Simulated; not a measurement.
A 71-atom cell of N vacancy + Al on the Ta site in epsilon TaN, charge 0, off equilibrium (a step of a relaxation). Computed with PBE, PAW (plane waves to 420 eV). 4×4×4 Γ-centred k-points, no spin polarisation. The relaxation began from host sites. No random moves were made, so the site's symmetry is held.

```
71
Lattice="10.455 0.000 0.000 -5.227 9.054 0.000 0.000 0.000 8.764" Properties=species:S:1:pos:R:3 pbc="T T T"
Al     0.013    -0.022     0.000
Ta    -0.015     3.011     1.478
Ta     2.598     1.496     1.460
N      1.996    -0.008     0.000
N      1.536     2.719     0.000
Ta    -0.012     0.020     2.926
Ta     0.002     3.021     4.382
Ta     2.614     1.502     4.382
N     -1.038     1.798     2.946
N      2.038     0.001     2.916
N      1.591     2.750     2.934
Ta    -0.012     0.020     5.838
Ta    -0.015     3.011     7.286
Ta     2.598     1.496     7.304
N     -1.038     1.798     5.818
N      2.038     0.001     5.848
N      1.591     2.750     5.830
Ta    -2.591     4.487     0.000
Ta    -2.624     7.546     1.460
Ta     0.001     6.042     1.456
N     -3.627     6.283     0.000
N     -0.541     4.511     0.000
N     -1.019     7.287     0.000
Ta    -2.607     4.515     2.923
Ta    -2.617     7.546     4.382
Ta     0.005     6.046     4.382
N     -3.631     6.288     2.929
N     -0.552     4.537     2.923
N     -1.028     7.282     2.919
Ta    -2.607     4.515     5.841
Ta    -2.624     7.546     7.304
Ta     0.001     6.042     7.308
N     -3.631     6.288     5.835
N     -0.552     4.537     5.841
N     -1.028     7.282     5.845
Ta     5.253     0.004     0.000
Ta     5.222     3.021     1.456
Ta     7.855     1.519     1.478
N      4.200     1.767     0.000
N      7.332     0.029     0.000
N      6.819     2.724     0.000
Ta     5.230     0.001     2.921
Ta     5.216     3.018     4.382
Ta     7.838     1.509     4.382
N      4.199     1.775     2.916
N      7.277    -0.003     2.934
N      6.802     2.747     2.923
Ta     5.230     0.001     5.843
Ta     5.222     3.021     7.308
Ta     7.855     1.519     7.286
N      4.199     1.775     5.848
N      7.277    -0.003     5.830
N      6.802     2.747     5.841
Ta     2.598     4.507     0.000
Ta     2.633     7.552     1.460
Ta     5.231     6.046     1.460
N      1.597     6.300     0.000
N      4.654     4.526     0.000
N      4.236     7.321     0.000
Ta     2.612     4.524     2.921
Ta     2.620     7.541     4.382
Ta     5.228     6.040     4.382
N      1.591     6.305     2.916
N      4.662     4.531     2.919
N      4.208     7.289     2.916
Ta     2.612     4.524     5.843
Ta     2.633     7.552     7.304
Ta     5.231     6.046     7.304
N      1.591     6.305     5.848
N      4.662     4.531     5.845
N      4.208     7.289     5.848
```

Task: Which atoms (counted from 1) feel the largest forces, and how much energy is released by the end of this relaxation?

Result: 
| atom | Fx | Fy | Fz | size (eV/Å) |
|---|---|---|---|---|
| N4 | -0.29 | 0.00 | 0.00 | 0.29 |
| N59 | 0.14 | 0.25 | 0.00 | 0.29 |
| Al1 | 0.09 | -0.16 | 0.00 | 0.19 |
Relaxation lowers the energy by 0.011 eV.
